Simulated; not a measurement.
## H on the 1x1 (0001) surface of hexagonal WC (cut with top plane W), one in a 2x2 cell, started at the site 'top W'

Host crystal: hexagonal WC, a metal or without a clear band gap (PBE).

Level of theory: PBE (plane waves to 420 eV, PAW).

Slab: 29 atoms, 8.4 Å thick at the start under the adsorbate (thin: gaps and levels are the slab's own); k 6x6x1, smearing 0.1 eV, dipole-corrected; 12 atoms held, the rest relaxed; held to the start's symmetry, so lower structures may exist; no spin, no spin-orbit, no U, no dispersion correction. At the end it is bonded to W. In PBE this state lies 1.18 eV over the lowest of the starts that converged ('bridge W-W (span 2.9 Å)').

```
Property                                                                                                               Result
--------------------------------------------------------------------------------------  -------------------------------------
adsorption energy against ½ H2(g)                                                                                     0.29 eV
work function of the top face                                                                                         5.34 eV
change of the work function                                                                                           0.44 eV
change of the step from the bottom to the top vacuum level, against the clean slab                                    0.43 eV
energy released by relaxation                                                                                         0.20 eV
height of the binding atom over the mean of the host atoms within 0.3 Å of the top one                                1.825 Å
nearest host atoms of the binding atom                                                  W at 1.78 Å, W at 3.45 Å, W at 3.45 Å
largest move of a host atom                                                                                            0.06 Å
cost                                                                                    about 5 core-minutes (a rough figure)
```

A negative adsorption energy means that the adsorbate is more stable on the surface than in its reference.
